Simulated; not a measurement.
Functionals compared on a constructed model of the (111) surface of fcc Ni, ferromagnetic, from a spin-polarised start, a pseudomorphic layer of V in the host's stacking (bottom of the slab: a bare face, its two planes held), in the program (plane waves, PAW). The structure was relaxed with PBE; the other rows are single points on it. Cutoff 420 eV.

Slab: 7 atoms, 12.7 Å thick at the start; k 17x17x1, smearing 0.1 eV, dipole-corrected; 2 atoms held, the rest relaxed; symmetry of the start imposed; spin-polarised, ending with about 3.3 μB a cell; orders that need a larger cell were not tried, no spin-orbit, no U. It is one candidate, not shown to be the stable structure of the face. These notes are the PBE run's.

| functional | work function of the top face (eV) | magnetic moment of the cell (μB) | rough cost of the single point |
|---|---|---|---|
| PBE | 5.38 | 3.31 | – |
| RPBE | … | 3.35 | about 3 core-minutes (a rough figure) |

Q: What belongs in the gaps?

A: 
- RPBE, work function of the top face (eV): 5.25

The program is a first-principles code.
